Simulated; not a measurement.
ZnSe: thickness series

Take ZnSe in the zinc blende structure (space group F-43m, No. 216; a = 5.733 Å) as the base. Axes: x, y, z lie along the cube axes.

Free-standing slabs (2 atom(s) a layer) normal to [110] with 15 Å of vacuum; in-plane cell held at bulk.

The values are results of Kohn–Sham DFT with the PBE functional, run with PAW and 420 eV plane waves, spin-orbit coupling left out, earlier PAW set, not measurements.

Candidates:
(a) 1 layer
(b) 6 layers
(c) 7 layers

Before the change:

```
Item       Result
--------  -------
Band gap  1.15 eV
```

Question: Order them by band gap, highest first.

Answer: (a) 1 layer (1.91 eV), (b) 6 layers (1.64 eV), (c) 7 layers (1.58 eV)

Semilocal Kohn–Sham gaps tend to fall short of experiment. Stability against distortions was not tested.
